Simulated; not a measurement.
The starting structures come from a database of crystals and need not be the phases stable at ambient conditions.

 Where the default PAW files enter, the runs use the earlier of the program's two default sets.

Crystal: SrTiO3 (I4/mcm, not sure to be the ambient phase, 10 atoms a cell, 12.0 Å³ an atom); both levels run on this one cell.

Complex bands along the normal of (001) by the program (plane waves, PAW, no spin-orbit coupling). r2SCAN gives a gap of 2.33 eV and a slowest mid-gap decay of 0.260 1/Å.

Question: What does PBE give on the same cell, and what does that do to the current through 2 nm?

Answer: Gap 1.96 eV, κ = 0.247 1/Å. The mid-gap transmission through 2 nm changes by exp(2 × 20 × (0.260 − 0.247)) = a factor of 1.7 against r2SCAN.

The program is a first-principles code.
